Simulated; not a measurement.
Consider ZrN in the rock salt structure (space group Fm-3m, No. 225; a = 4.5531 Å; relaxed with 0.1 eV smearing). Axes: x, y, z lie along the cube axes.

It is then changed as follows: the cell is compressed by 5.89 % along x with no lateral relaxation, atoms relaxed at fixed cell.

Levels (PAW, earlier PAW set): PBEsol (420 eV, no spin-orbit coupling); r2SCAN (500 eV, no spin-orbit coupling).

The geometry is relaxed with PBEsol.

| Quantity | Value |
|---|---|
| PBEsol pressure | 21.2 GPa |

With r2SCAN at the same geometry, the pressure rises by 7.35 GPa, from 21.2 GPa to 28.6 GPa.

Single points use the geometry relaxed with PBEsol. Their cutoffs differ, which shifts pressures a little. The cells carry an imposed strain or load. Whether these cells are dynamically stable was not tested. The final runs are not spin-polarised. An odd electron count without spin: ZrN.
